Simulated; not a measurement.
By hand: surface energy of the Fe(100) slab, the mean of its two faces

Subject: the surface energy of the Fe(100) slab, the mean of its two faces. Reaction: 13 Fe (bcc) → cell A.

A: a slab of Fe (bcc, Im-3m) cut along (100), 13 atoms, square cell of 2.83 Å (8.0 Å²), symmetry P4/mmm within 0.02 Å, 17.0 Å thick under 16 Å of vacuum, in-plane vectors held at the crystal's; planes from bottom to top: Fe × 13; all atoms within 0.5 Å of the crystal's sites, in a cell too small to show a reconstruction; spin state with PBE: parallel moments, net moment 30.4 μB a cell.

Setting: static, neutral cells (PAW) whose structures rest at the PBE level. The program runs with its default PAW set. Other levels take these structures. The lattices are those relaxed with PBE, so at other levels the solids can be strained, which adds to the spread. A dispersion term (D3(BJ), or D4 for r2SCAN) was computed beside these levels and is taken off wherever the name lacks it. Spin states are those reached from the starting moments, not proven ground states.

Total energies of the cells in eV, at zero smearing width. They compare only within one column; the weights balance every element.

```tsv
cell	atoms	weight	PBE	PBEsol
A: Fe(100) slab	13	+1	-58243.72416	-57831.75415
Fe (bcc)	1	−13	-4480.48562	-4448.83179
```

PBE: (-58243.72416) − 13 × (-4480.48562) = 2.5889 eV; dividing by 2 × 8.019 Å² and converting at 16.022 J/m² per eV/Å² gives 2.59 J/m².

PBEsol: (-57831.75415) − 13 × (-4448.83179) = 3.0591 eV; dividing by 2 × 8.019 Å² and converting at 16.022 J/m² per eV/Å² gives 3.06 J/m².
